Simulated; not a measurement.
The reference is Cs2AgBiBr6 (space group Fm-3m, No. 225; a = 11.479 Å). Axes: x, y, z lie along the cube axes.

Computed with PBE/PAW, without spin-orbit coupling.

Strains are applied to the cell and any free atomic positions relax.

One change was made to it. Results:

```tsv
quantity	base	after
band gap	1.33 eV	1.28 eV
largest internal atomic displacement	–	0.014 Å
```

Q: Which of these changes matches the shifts?
A. uniaxial strain ε_zz = −0.75 %
B. uniaxial strain ε_zz = −3.00 %
C. uniaxial strain ε_zz = −2.25 %

A: A, uniaxial strain ε_zz = −0.75 %. For comparison, the band gap in the other runs: uniaxial strain ε_zz = −2.25 % gives 1.19 eV; uniaxial strain ε_zz = −3.00 % gives 1.16 eV.

With Bi present, leaving out spin-orbit coupling can change the band edges. Stability against distortions was not tested.
